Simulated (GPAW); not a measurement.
A self-consistent single point of YCuO2 (R-3m, 4 atoms in the cell) with GPAW.

Method of the run: LDA (Perdew-Wang 92), GPAW PAW datasets LDA (gpaw-data 1.0.1) (plane waves; GPAW).

The change in words: lattice scaled by 0.98. Reference geometry:
```xyz
4
Lattice="1.7653 1.0192 5.6727 -1.7653 1.0192 5.6727 0.0000 -2.0384 5.6727" Properties=species:S:1:pos:R:3 pbc="T T T"
Y      0.0000     0.0000     8.5091
Cu     0.0000     0.0000     0.0000
O      0.0000     0.0000     1.8114
O      0.0000     0.0000    15.2068
```

Reference input (self-consistent single point, DFT LDA (Perdew-Wang 92), plane waves, GPAW PAW datasets LDA (gpaw-data 1.0.1)): mode = pw; ecut = 950 eV; xc = LDA; kpts = 6 6 6; mesh shift (steps) = 0 0 0; occupations.name = fixed-uniform; nbands = -4; convergence.forces = 0.001 eV/Å; convergence.bands = -2; symmetry.symmorphic = false; symmetry.tolerance = 0.0005; maxiter = 120. This run's input differs from it in these lines:

```diff
@@ -5,9 +5,9 @@
 atoms = Atoms(['Y', 'Cu', 'O', 'O'],
-              cell=[[1.765330, 1.019214, 5.672733],
-                    [-1.765330, 1.019214, 5.672733],
-                    [0.000000, -2.038428, 5.672733]],
-              positions=[[0.000000, 0.000000, 8.509099],
+              cell=[[1.730023, 0.998830, 5.559278],
+                    [-1.730023, 0.998830, 5.559278],
+                    [0.000000, -1.997659, 5.559278]],
+              positions=[[0.000000, 0.000000, 8.338917],
                          [0.000000, 0.000000, 0.000000],
-                         [0.000000, 0.000000, 1.811400],
-                         [-0.000000, -0.000000, 15.206799]],
+                         [-0.000000, 0.000000, 1.775172],
+                         [0.000000, 0.000001, 14.902662]],
               pbc=True)
```

Output (repeated stretches shortened):

```
     iter     time        total  log10-change:
                         energy   eigst   dens  force
iter:   1 --:--:--   -37.051644   +0.60
iter:   2 --:--:--   -34.976373   -0.75  -1.09
iter:   3 --:--:--   -32.106627   -0.01  -1.13
iter:   4 --:--:--   -31.879541   -0.76  -1.31
iter:   5 --:--:--   -32.114170   -0.64  -1.42
   [... 2 lines left out ...]
iter:   8 --:--:--   -31.677204   -2.36  -2.10
iter:   9 --:--:--   -31.697505   -1.79  -2.41
iter:  10 --:--:--   -31.670246   -2.23  -2.22
iter:  11 --:--:--   -31.670378   -3.49  -3.04
iter:  12 --:--:--   -31.670285c  -3.86  -3.05
iter:  13 --:--:--   -31.670463c  -3.40  -3.03
iter:  14 --:--:--   -31.670107c  -4.13  -3.30
iter:  15 --:--:--   -31.670077c  -4.72  -3.57
iter:  16 --:--:--   -31.670076c  -5.63  -3.93
iter:  17 --:--:--   -31.670074c  -6.13  -4.00c
iter:  18 --:--:--   -31.670070c  -5.61  -3.97
iter:  19 --:--:--   -31.670071c  -5.91  -4.22c
iter:  20 --:--:--   -31.670071c  -6.32  -4.23c
iter:  21 --:--:--   -31.670070c  -6.07  -4.37c
iter:  22 --:--:--   -31.670070c  -7.61c -4.66c
iter:  23 --:--:--   -31.670070c  -7.68c -5.05c -3.34c
Converged after 23 iterations.

Dipole moment: (-0.000000, -0.000004, -0.000000) |e|*Ang

Energy contributions relative to reference atoms: (reference = -140994.799607)

Kinetic:        +24.240377
Potential:      -27.442217
External:        +0.000000
XC:             -28.594954
Entropy (-ST):   +0.000000
Local:           +0.126724
SIC:             +0.000000
--------------------------
Free energy:    -31.670070
Extrapolated:   -31.670070

Showing only first 2 kpts
 Kpt  Band  Eigenvalues  Occupancy
  0    15      4.27681    2.00000
  0    16      4.27681    2.00000
  0    17      8.01181    0.00000
  0    18     10.07708    0.00000

  1    15      4.45902    2.00000
  1    16      4.65112    2.00000
  1    17      8.64690    0.00000
  1    18      9.68488    0.00000

Fermi level: 6.35774

Gap: 2.606 eV
Transition (v -> c):
   [... lines left out ...]
Direct gap: 2.684 eV
   [... lines left out ...]
Energy (eV): -31.67007

Forces in eV/Ang:
  0 Y    -0.00000    0.00000   -0.00000
  1 Cu   -0.00000    0.00000    0.00000
  2 O    -0.00000    0.00000    0.23954
  3 O     0.00000   -0.00000   -0.23954

Stress tensor:
    -0.007534    -0.000000    -0.000000
    -0.000000    -0.007534     0.000000
    -0.000000     0.000000    -0.022442
Stress (GPa, Voigt): [-1.207  -1.207  -3.5955  0.     -0.     -0.    ]
```

The run converged in 23 iterations. GPAW prints stress with tension positive. Against the reference run the free energy goes down by 12.4 meV/atom, the largest force goes from 0.115 to 0.240 eV/Å and the gap on the mesh goes from 2.645 to 2.606 eV.

At such cutoffs GPAW's stress carries a finite-basis (Pulay) error, which enters relaxed cells too; its log prints stress with tension positive.

The starting cell comes from a database of computed structures (which also holds hypothetical and non-ambient phases and stackings), without a prior relaxation at this level. For this run, on top of that: lattice scaled by 0.98.

Cost on one core of a shared machine: roughly 90 s.
